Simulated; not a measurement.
A 65-atom cell of B on the C site + 1 H in diamond, charge 0, off equilibrium (a step of a relaxation). Level of theory: PBE, PAW (plane waves to 420 eV). 2×2×2 shifted k-points, no spin polarisation. The relaxation began from host sites, with small random moves. Other starts of this defect can end lower.

```
65
Lattice="7.143 0.000 0.000 0.000 7.143 0.000 0.000 0.000 7.143" Properties=species:S:1:pos:R:3 pbc="T T T"
B     -0.239    -0.286    -0.209
C      0.022     1.748     1.745
C      1.058     1.011     1.045
C      0.874     2.722     2.715
C      1.844    -0.013     1.786
C      1.841     1.772     0.020
C      2.633     0.931     2.671
C      2.734     2.675     0.915
C      0.035     0.023     3.529
C      0.060     1.789     5.355
C      0.915     0.948     4.457
C      0.948     2.656     6.257
C      1.727     0.013     5.353
C      1.792     1.780     3.568
C      2.638     0.893     6.294
C      2.686     2.684     4.464
C     -0.026     3.522     0.021
C      0.000     5.317     1.831
C      0.946     4.493     0.892
C      0.886     6.310     2.683
C      1.787     3.579     1.791
C      1.726     5.358     0.009
C      2.678     4.460     2.687
C      2.657     6.239     0.948
C      0.000     3.567     3.579
C     -0.038     5.353     5.404
C      0.891     4.508     4.423
C      0.909     6.308     6.245
C      1.782     3.566     5.351
C      1.794     5.360     3.574
C      2.665     4.426     6.206
C      2.719     6.254     4.509
C      3.591     0.018    -0.054
C      3.575     1.777     1.786
C      4.522     0.882     0.903
C      4.466     2.685     2.684
C      5.332    -0.048     1.810
C      5.319     1.800     0.044
C      6.204     0.862     2.657
C      6.292     2.697     0.932
C      3.579     0.004     3.571
C      3.568     1.778     5.356
C      4.426     0.859     4.495
C      4.521     2.660     6.242
C      5.308     0.015     5.327
C      5.356     1.792     3.565
C      6.268     0.856     6.294
C      6.293     2.637     4.459
C      3.567     3.573    -0.008
C      3.571     5.360     1.794
C      4.423     4.436     0.926
C      4.484     6.194     2.677
C      5.358     3.569     1.777
C      5.307     5.365    -0.032
C      6.214     4.491     2.639
C      6.225     6.283     0.936
C      3.577     3.565     3.575
C      3.569     5.349     5.355
C      4.462     4.471     4.459
C      4.460     6.294     6.209
C      5.364     3.577     5.361
C      5.359     5.364     3.566
C      6.213     4.498     6.217
C      6.301     6.218     4.458
H      0.437     0.503     0.469
```

### Question
Which atoms (counted from 1) feel the largest forces, and how much energy is released by the end of this relaxation?

### Answer

| atom | Fx | Fy | Fz | size (eV/Å) |
|---|---|---|---|---|
| C47 | -2.97 | 3.43 | -3.59 | 5.78 |
| C2 | -0.72 | 2.99 | 4.12 | 5.14 |
| C56 | -1.04 | -4.75 | 0.90 | 4.94 |
| C28 | 0.28 | -4.66 | -1.06 | 4.79 |
| C7 | 3.31 | -2.01 | 0.88 | 3.98 |
| C19 | -3.28 | -1.91 | 0.72 | 3.86 |
Relaxation lowers the energy by 4.67 eV.
